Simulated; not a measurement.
**A computed series for Mo: alloy series**

Start from Mo in the bcc (W type) structure (space group Im-3m, No. 229; a = 3.1608 Å).

The other end (x = 1) is W in the bcc (W type) structure (space group Im-3m, No. 229): 16.13 Å³/atom, gap zero.

W replaces a fraction x of Mo; each row is one arrangement (x, atoms in the cell, starting space group or random), fully relaxed.

All numbers come from an electronic-structure code, PBE, PAW, cutoff 420 eV, spin-orbit coupling left out, earlier PAW set.

Notes on the quantities. mixing energy: to 0.01 eV only: unlike meshes or grids; deviation of the volume from the linear: Vegard-type) interpolation.

| case | mixing energy | shortest interatomic distance | deviation of the volume from the linear |
|---|---|---|---|
| base | – | 2.737 Å | – |
| x(W) = 0.25, 4 atoms, R-3m | 0.00 eV/atom | 2.742 Å | 0.0 % |
| x(W) = 0.25, 4 atoms, Cmmm | 0.00 eV/atom | 2.735 Å | 0.0 % |
| x(W) = 0.25, 4 atoms, Immm | 0.00 eV/atom | 2.741 Å | 0.0 % |
| x(W) = 0.333, 3 atoms, P-3m1 | 0.00 eV/atom | 2.741 Å | 0.0 % |
| x(W) = 0.5, 4 atoms, Fd-3m | 0.00 eV/atom | 2.748 Å | +0.1 % |
| x(W) = 0.5, 2 atoms, Pm-3m | -0.01 eV/atom | 2.747 Å | -0.1 % |
| x(W) = 0.75, 4 atoms, Cmmm | 0.00 eV/atom | 2.746 Å | +0.1 % |

Each cell is one ordered arrangement of few atoms, which overstates ordering effects compared with a random alloy. No phonon test of stability was made. All final runs are without spin polarisation.
